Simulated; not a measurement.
**Solutes at Σ27 (115) [1-10] symmetric tilt in Si (diamond structure)**

These are PBE (plane waves to 420 eV, PAW) values and carry that method's errors.

One solute atom a bicrystal cell (high coverage), four sites (two of them equivalent) within some 2.1 Å of a boundary against the site farthest from both (5.5 Å or so); the lowest of the four is given, negative where the solute is drawn in.

Scalar-relativistic, no spin-orbit coupling.

```json
[
 {"solute": "one Si atom replaced by B", "segregation energy (eV)": "…"},
 {"solute": "one Si atom replaced by Ga", "segregation energy (eV)": "-0.15"},
 {"solute": "one Si atom replaced by Sb", "segregation energy (eV)": "-0.57"},
 {"solute": "one Si atom replaced by P", "segregation energy (eV)": "…"},
 {"solute": "one Si atom replaced by C", "segregation energy (eV)": "-1.82"},
 {"solute": "one Si atom replaced by As", "segregation energy (eV)": "-0.69"},
 {"solute": "one Si atom replaced by Ge", "segregation energy (eV)": "-0.020"},
 {"solute": "one Si atom replaced by Al", "segregation energy (eV)": "-0.35"}
]
```

**Question.** Complete the blanks.

**Answer.** 
- one Si atom replaced by B, segregation energy (eV): -1.02
- one Si atom replaced by P, segregation energy (eV): -0.85
